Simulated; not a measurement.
Results of PBEsol (plane waves, PAW) for Zr₂Si (I4/mcm, No. 140, 6 atoms in the cell; start mp-1278).

Numerical settings: plane-wave cutoff 520 eV, 14×14×14 k mesh, Fermi–Dirac smearing 0.05 eV, scalar-relativistic PAW data made under PBE.

Cell (relaxed at this level):

```
Zr2Si
1.0
   -3.27678     3.27678     2.63380
    3.27678    -3.27678     2.63380
    3.27678     3.27678    -2.63380
Zr Si
4 2
Direct
  0.15762   0.65762   0.81524
  0.84238   0.34238   0.18476
  0.65762   0.84238   0.50000
  0.34238   0.15762   0.50000
  0.75000   0.75000   0.00000
  0.25000   0.25000   0.00000
```

### Question
Predict the bulk modulus.

### Answer

- bulk modulus = 134 GPa

The run finds no gap.

Note: the bulk modulus is −V dP/dV from two relaxed cells at ±2 % in volume; the relaxation could not lower the start's symmetry, so the cell can be a saddle point above a distorted one.

A start named mp-… is a Materials Project structure, which need not be a measured phase.
